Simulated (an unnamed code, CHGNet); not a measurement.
# Lattice parameter a of BeF₂ (P3₁21, No. 152) at several levels of theory

No measured value is used here.

```json
[
 {"level (code)": "CHGNet-r²SCAN (CHGNet)", "value (Å)": "4.621"},
 {"level (code)": "LDA (unnamed code)", "value (Å)": "4.584"},
 {"level (code)": "PBE (unnamed code)", "value (Å)": "4.846"},
 {"level (code)": "PBE-D3(BJ) (unnamed code)", "value (Å)": "…"},
 {"level (code)": "PBE-D4 (unnamed code)", "value (Å)": "…"},
 {"level (code)": "rVV10 (unnamed code)", "value (Å)": "4.701"},
 {"level (code)": "r²SCAN (unnamed code)", "value (Å)": "4.680"},
 {"level (code)": "HSE06 (unnamed code)", "value (Å)": "4.783"},
 {"level (code)": "Hartree–Fock (unnamed code)", "value (Å)": "…"}
]
```

Some entries are withheld; supply them.


- PBE-D3(BJ) (unnamed code), value (Å): 4.734
- PBE-D4 (unnamed code), value (Å): 4.749
- Hartree–Fock (unnamed code), value (Å): 4.809

Cutoffs and k meshes differ between the levels. The unnamed code's density-functional and Hartree–Fock values are scalar-relativistic unless marked +SOC, with PAW data made under PBE.

Machine-learned potentials (CHGNet-r²SCAN) are trained on DFT data, which may include these solids.
